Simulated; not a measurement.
We consider SrSnO₃ (Pm-3m, No. 221, 5 atoms in the cell; start mp-546973; a measured phase of this formula has another space group), described by r²SCAN0 (PAW).

Numerical settings: plane-wave cutoff 520 eV, 6×6×6 k mesh, Fermi–Dirac smearing 0.01 eV, scalar-relativistic PAW data made under PBE.

Cell (relaxed with PBEsol):

```
CELL_PARAMETERS angstrom
      4.05807     0.00000     0.00000
      0.00000     4.05807     0.00000
      0.00000     0.00000     4.05807
ATOMIC_POSITIONS crystal
  Sr 0.50000 0.50000 0.50000
  Sn 0.00000 0.00000 0.00000
  O  0.50000 0.00000 0.00000
  O  0.00000 0.50000 0.00000
  O  0.00000 0.00000 0.50000
```

Problem. Predict the band gap and smallest direct gap on the k points sampled.

Solution. 
* **band gap**: 4.45 eV (on the SCF k mesh)
* **smallest direct gap on the k points sampled**: 5.27 eV

Note: cell and atoms aren't relaxed at this level (pressure -3.7 GPa).

Spin–orbit coupling is not included.

Cost on a shared machine: roughly 3.0 core-minutes.

A start named mp-… is a Materials Project structure, which need not be a measured phase.
